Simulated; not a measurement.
Given:

```xyz
3
Lattice="3.0527 0.0000 0.0000 1.5264 2.6437 0.0000 0.0000 0.0000 3.5191" Properties=species:S:1:pos:R:3 pbc="T T T"
Sc     0.0000     0.0000     0.0000
B      3.0527     1.7625     1.7595
B      1.5264     0.8812     1.7595
```

No spin polarisation.

Method: PBEsol (plane waves to 420 eV, PAW, no SOC). Γ-centred 21×21×17 mesh, Fermi–Dirac width 0.1 eV.

Problem. Predict the pressure, band gap and space group.

Solution. Pressure (mean of the normal stresses, compression positive): 9.0 GPa
Band gap: zero
Space group: P6/mmm (No. 191)

The cells carry an imposed strain or load. Stability against distortions was not tested. All final runs are without spin polarisation. The cell was made from ScB$_{2}$ (space group P6/mmm, No. 191) by this change: biaxial strain −2.32 %, plane normal [001], relaxed out of plane.

The program is a code for electronic structure.
